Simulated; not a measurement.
Data:

```yaml
crystal:
  lattice:
    - [3.97869, 0.00000, 0.00000]
    - [0.00000, 3.97869, 0.00000]
    - [1.98935, -1.98935, 2.69451]
  atoms:
    - { symbol: P, position: [0.75000, 0.75000, 0.50000] }
    - { symbol: Al, position: [0.00000, 0.00000, 0.00000] }
```

No spin polarisation.

The values are results of PBE, PAW, 420 eV (no SOC), not measurements. Γ-centred 10×10×10 mesh, Fermi–Dirac width 0.05 eV.

### Question
Predict the pressure and valence-band top at Γ.

### Answer
The pressure (mean of the normal stresses, compression positive) comes out as -1.72 GPa. The valence-band top at Γ (three highest levels, from the VBM) is 0.00, -0.19, -0.19 eV.

The levels and masses belong to the bands next to the band gap. The cells carry an imposed strain or load. No phonon test of stability was made. The cell was made from AlP in the zinc blende structure (space group F-43m, No. 216) by this change: biaxial strain +2.16 %, plane normal [001], relaxed out of plane.
